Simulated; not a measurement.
## Alloy series in TiAl3

Consider TiAl₃ (space group I4/mmm, No. 139; a = 3.824 Å, c = 8.561 Å).

The other end (x = 1) is Lu3Ti (space group I4/mmm, No. 139; a hypothetical phase, not in the database extracts checked): 25.45 Å³/atom, gap zero; this end may not be an ambient phase.

Lu replaces a fraction x of Al; each row is one arrangement (x, atoms in the cell, starting space group or random), fully relaxed.

The values are results of r2SCAN (PAW, without spin-orbit coupling), not measurements.

Notes on the quantities. mixing energy: to 0.01 eV only: unlike meshes or grids; against an end that may be hypothetical; deviation of the volume from the linear: Vegard-type) interpolation.

```json
[
 {"change": "base", "mixing energy": "–", "shortest interatomic distance": "2.704 Å", "deviation of the volume from the linear": "–", "density": "3.42 g/cm³"},
 {"change": "x(Lu) = 0.167, 8 atoms, C222", "mixing energy": "+0.11 eV/atom", "shortest interatomic distance": "2.788 Å", "deviation of the volume from the linear": "+1.4 %", "density": "4.80 g/cm³"},
 {"change": "x(Lu) = 0.167, 8 atoms, P4/mmm", "mixing energy": "-0.03 eV/atom", "shortest interatomic distance": "2.832 Å", "deviation of the volume from the linear": "-1.7 %", "density": "4.96 g/cm³"},
 {"change": "x(Lu) = 0.5, 8 atoms, C222 (arrangement B)", "mixing energy": "-0.04 eV/atom", "shortest interatomic distance": "3.000 Å", "deviation of the volume from the linear": "-1.7 %", "density": "7.21 g/cm³"},
 {"change": "x(Lu) = 0.5, 8 atoms, P-4m2", "mixing energy": "-0.03 eV/atom", "shortest interatomic distance": "2.983 Å", "deviation of the volume from the linear": "-1.4 %", "density": "7.19 g/cm³"},
 {"change": "x(Lu) = 0.5, 8 atoms, C222 (arrangement A)", "mixing energy": "+0.02 eV/atom", "shortest interatomic distance": "2.918 Å", "deviation of the volume from the linear": "-1.1 %", "density": "7.16 g/cm³"},
 {"change": "x(Lu) = 0.833, 8 atoms, Cmmm", "mixing energy": "+0.01 eV/atom", "shortest interatomic distance": "3.115 Å", "deviation of the volume from the linear": "-0.4 %", "density": "8.73 g/cm³"},
 {"change": "x(Lu) = 0.833, 8 atoms, P4/mmm", "mixing energy": "-0.05 eV/atom", "shortest interatomic distance": "3.144 Å", "deviation of the volume from the linear": "-0.6 %", "density": "8.75 g/cm³"}
]
```

Each cell is one ordered arrangement of few atoms, which overstates ordering effects compared with a random alloy. Stability against distortions was not tested. All final runs are without spin polarisation. An odd electron count without spin: TiAl3 and Lu3Ti. LuTi2Al5, Lu3Ti, Lu3Ti2Al3 and Lu5Ti2Al have a high density of states at the Fermi level and may be magnetic at this level.
